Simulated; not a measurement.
End structure of a 2x1 cell of the 1x1 (101) surface of anatase TiO2 (cut with top plane O), relaxed from a rattled start:

```xyz
36
Lattice="7.5975 0.0000 0.0000 1.8994 5.2090 0.0000 0.0000 0.0000 28.5000" Properties=species:S:1:pos:R:3 pbc="T T T"
O      1.8994     2.2734     9.5548
O      5.6981     2.2734     9.5548
Ti     1.8994     3.8696    10.4672
Ti     5.6981     3.8696    10.4672
O      3.7988     4.3968    10.2347
O      7.5975     4.3968    10.2347
O      3.7988     0.6610    10.9426
O      7.5975     0.6610    10.9426
Ti     1.8994     1.0646    10.9433
Ti     5.6981     1.0646    10.9433
O      1.8994     2.8956    11.9562
O      5.6981     2.8956    11.9562
O      1.8994     0.6402    13.0347
O      5.6981     0.6402    13.0347
Ti     1.8996     2.3934    13.9583
Ti     5.6981     2.3932    13.9585
O      3.7988     2.8127    13.9990
O      7.5977     2.8128    13.9989
O      1.8995     4.3243    14.5012
O      5.6983     4.3244    14.5009
Ti     3.7984     4.7453    14.5409
Ti     7.5973     4.7447    14.5410
O      1.8998     1.2875    15.4650
O      5.6981     1.2874    15.4648
O      3.7989     4.2433    16.5435
O      7.5986     4.2429    16.5430
Ti     1.9007     0.8650    17.5562
Ti     5.6992     0.8649    17.5557
O      3.7995     1.2687    17.5564
O      7.5984     1.2683    17.5577
O      1.9003     2.7410    18.2663
O      5.6989     2.7407    18.2649
Ti     3.7996     3.2691    18.0326
Ti     7.5985     3.2689    18.0322
O      3.8006     4.8654    18.9451
O      7.5977     4.8653    18.9445
```

Model: 36-atom slab, 9.5 Å thick at the start (thin: gaps and levels are the slab's own), 3x4x1 mesh, Fermi-Dirac 0.01 eV, dipole correction, 14 atoms held, the rest relaxed; no symmetry held; no spin, no spin-orbit, no U.

Problem. Predict the highest filled level below the top vacuum level from PBE.

Solution. 7.49 eV

Problem. What gap of the slab on its k-mesh does PBE give?

Solution. 2.55 eV
